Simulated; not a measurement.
A periodic model of amorphous silicon oxynitride (Si$_{45}$O$_{18}$N$_{48}$):

```xyz
111
Lattice="11.1400 0.0000 0.0000 0.0000 11.1400 0.0000 0.0000 0.0000 11.1400" Properties=species:S:1:pos:R:3 pbc="T T T"
Si     1.2608     8.7122     9.9799
Si     8.4798     3.9723    10.7112
Si     6.6666     1.6263     6.7797
Si     2.7700     1.8849     2.6651
Si     6.0375     3.5162     9.3154
Si    11.0452     6.4746     5.0606
Si     9.9029     6.4221     9.8034
Si     5.8349     7.6506     5.8031
Si     3.8485     2.3313     5.8455
Si     7.0610     9.7101     3.4732
Si     8.3370     5.5340     5.8736
Si     4.2509     1.5623    11.0918
Si     7.3308     6.3420     3.1843
Si     9.1312     2.8047     5.4911
Si     9.0076     7.3458     7.3859
Si     4.1312     5.3216     7.1168
Si     5.7782    10.0765     0.9577
Si     2.3650     1.7269     8.6715
Si     5.6497    10.6797     5.9449
Si     1.5495     6.8178     0.9498
Si     1.2586     7.0490     7.4734
Si     6.6260     5.8773     8.6929
Si     9.7774    10.3160     9.2154
Si     0.9608    10.2169     7.5040
Si    10.0177     5.6473     1.5889
Si     1.8264     3.8802     7.9417
Si     6.2325     3.9318     5.0835
Si     4.9674     8.2229     8.1513
Si     7.9062     0.7354     2.5794
Si     6.1009     7.8024     1.6587
Si     1.3742     9.0254     4.9491
Si     3.6713    10.4079    10.0775
Si     0.1363     1.8817     3.5194
Si     4.0440     6.1771     2.5670
Si     7.5244     9.8692     7.4570
Si     8.9584     2.8493     2.3046
Si    10.4818     8.5259     0.7580
Si    10.1627     4.5821     7.9302
Si     2.1399     0.2275     4.4629
Si    10.7475     1.6652     7.7860
Si     7.4157     8.4175     9.8883
Si     4.1713     8.9886     3.4970
Si     1.4165     4.6353     3.0257
Si    10.0499    10.2461     3.1929
Si     8.1294     1.6001     9.4309
O      0.7066     1.1161     4.8416
O      9.7514     1.6205     6.4519
O      3.0981     4.9469     3.0923
O      0.8322     8.2362     1.4349
O      9.6291     9.2920     1.8782
O      8.9430     6.1372     2.7818
O      3.1517     6.7150     1.2700
O     11.0777     9.3299     4.1063
O      4.0935     9.3304     8.9174
O      5.0333     2.7673    10.2895
O      7.3837     2.3481     2.6646
O      8.4902     8.7812     6.7642
O      1.9795     0.4315     2.7638
O      1.4293     7.0963    10.4303
O      2.3789     9.6333    10.7281
O      4.0537     7.3271     3.7823
O     10.4722     9.9549     7.7587
O      2.0432     3.1913     9.4435
N      7.0826     4.7685     9.9664
N      0.6479     5.5339     1.6827
N      6.6645    10.8289     2.1559
N      6.9405     2.2348     8.3582
N      5.8119     6.1278     2.1210
N      4.8098     8.9463     1.8767
N      5.2952     4.7844     8.2795
N      8.4672    10.6746     3.8265
N      9.1953     4.1728     1.1807
N      7.2872     2.7024     5.5489
N     10.5641     0.6319     2.5115
N      1.0427     7.5373     5.8055
N      9.6779     4.7091     9.6119
N      7.1879     8.0501     3.0364
N      2.8712     2.6675     7.2279
N      5.8673     9.2328     7.0358
N      3.3113     1.6014     4.4120
N     10.7541     6.3685     8.0609
N      1.0326     0.7207     8.1486
N      7.2071     5.2268     4.5496
N      9.7800     2.8440     3.8900
N      7.9501     2.3896    10.8253
N      9.9001     6.8874     0.3398
N      2.3524     5.5006     7.5319
N      5.5327     9.7832     4.4550
N      7.9565    10.0122     9.1662
N      9.2187     4.2173     6.4980
N      0.1741     3.3521     7.7413
N      4.6523     4.0047     5.7021
N      1.3320     2.9404     2.8291
N      4.5350     7.0440     6.9136
N      1.6979    10.3066     6.0210
N      9.4929     6.7772     5.6574
N      1.4749     8.6151     8.2750
N      7.6299     6.2039     7.2831
N      5.0400     1.1294     6.3738
N      6.7772     8.6924     0.3136
N      9.3966     1.1985     1.7991
N      9.6417     0.9409     9.0038
N      2.7022     9.5728     4.0059
N      3.8047     2.1015     1.4213
N      7.2748     0.0660     6.4790
N      8.7791     7.5411     9.1948
N      4.9872    11.0279    11.0022
N      6.1188     7.4835     9.1619
N      3.2697     0.8716     9.7373
N     10.7662     9.3856    10.3871
N      0.4801     5.1976     4.3011
```

Calculation: PBE, scalar-relativistic without spin-orbit coupling (plane waves to 420 eV, PAW).

A CHGNet melt-quench gave the starting glass, which DFT then relaxed. O and N atoms were pushed apart under 1.9 Å during the dynamics, to hinder bonds among them. The hot cell started wider than the set density and was brought back towards it in steps. It is the lowest in DFT energy of 2 quenches. It is a model cell: composition and starting density were chosen by hand, and all elements were melted together. No dispersion term was used. A short ab initio anneal came between quench and relaxation. Its density started from a set value of 2.69 and ended at 2.67 g/cm³. The simulated quench (nominally 600 K/ps over its main leg) is rapid and tends to freeze in more defects than a deposited or slowly cooled glass has. Values belong to this one cell and scatter from quench to quench. The volume was free in the relaxation, at fixed shape. Stress components on the final sampling reach 2.0 GPa.

Bonds are counted up to Si-Si 2.60 Å, Si-O 1.92 Å, Si-N 2.20 Å, O-O 1.58 Å, O-N 1.64 Å, N-N 1.70 Å. Two cations that share two anions don't count as bonded, nor two that share one unless they lie closer than Si-Si 2.38 Å.

**Question.** Give the coordination numbers, mean bond lengths and angles.

**Answer.** 
```json
{
 "Mean coordination of Si by anions": "3.93 (1 with 2, 3 with 3, 39 with 4, 2 with 5)",
 "Mean coordination of O": "2.00 (18 with 2)",
 "Mean coordination of N": "2.98 (3 with 2, 43 with 3, 2 with 4)",
 "Mean Si-N bond": "1.766 Å (spread 0.075 Å, 141 counted)",
 "Mean Si-O bond": "1.661 Å (spread 0.032 Å, 36 counted)",
 "Mean N-N bond": "1.480 Å (spread 0.000 Å, 1 counted)",
 "Bond angle at Si": "mean 109.3°, spread 13.7°",
 "Bond angle at O": "mean 126.1°, spread 20.9°",
 "Bond angle at N": "mean 116.0°, spread 17.3°"
}
```

**Question.** Which atoms depart from the most common coordination of their element?

**Answer.** Si6 has 3 (N111 1.59 Å, N96 1.69 Å, N75 1.73 Å); Si8 has 2 (N94 1.81 Å, N79 2.01 Å); Si15 has 5 (O57 1.65 Å, N98 1.79 Å, N106 1.83 Å, N96 1.88 Å, N81 2.11 Å); Si27 has 3 (N73 1.69 Å, N92 1.70 Å, N83 1.71 Å); Si39 has 5 (O58 1.72 Å, O46 1.73 Å, N80 1.81 Å, N103 1.94 Å, N95 1.94 Å); Si45 has 3 (N85 1.61 Å, N102 1.70 Å, N67 1.72 Å); N79 has 4 (Si28 1.75 Å, Si35 1.82 Å, Si19 1.83 Å, Si8 2.01 Å); N81 has 4 (Si21 1.87 Å, Si38 1.89 Å, Si7 1.94 Å, Si15 2.11 Å); N85 has 2 (Si45 1.61 Å, Si2 1.67 Å); N104 has 2 (Si12 1.63 Å, Si4 1.63 Å); N111 has 2 (Si6 1.59 Å, Si43 1.68 Å).
